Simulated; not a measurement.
The parent structure is SnO (space group P4/nmm, No. 129; layered, stacked along the Cartesian z axis; relaxed with 0.1 eV smearing).

```yaml
crystal:
  lattice:
    - [3.76851, 0.00000, 0.00000]
    - [0.00000, 3.76851, 0.00000]
    - [0.00000, 0.00000, 4.55708]
  atoms:
    - { symbol: Sn, position: [0.50000, 0.00000, 0.74617] }
    - { symbol: Sn, position: [0.00000, 0.50000, 0.25383] }
    - { symbol: O, position: [0.50000, 0.50000, 0.00000] }
    - { symbol: O, position: [0.00000, 0.00000, 0.00000] }
```

Cartesian axes are those of the cell as printed.

Level of theory: PBEsol-D3(BJ), PAW, cutoff 420 eV, no spin-orbit coupling.

Strains are applied to the cell and any free atomic positions relax.

One change was made to it. Results:

| quantity | base | after |
|---|---|---|
| shortest interatomic distance | 4.178 bohr | 4.180 bohr |
| energy relative to the base (free energy F) | 0 meV/atom | +0.1 meV/atom |

Which of these changes matches the shifts?
(A) uniaxial strain ε_zz = +0.60 %
(B) uniaxial strain ε_zz = +2.40 %
(C) uniaxial strain ε_zz = +3.00 %

A, uniaxial strain ε_zz = +0.60 %. For comparison, the energy relative to the base in the other runs: uniaxial strain ε_zz = +2.40 % gives +1.6 meV/atom; uniaxial strain ε_zz = +3.00 % gives +2.5 meV/atom.

Whether these cells are dynamically stable was not tested. The final runs are not spin-polarised.
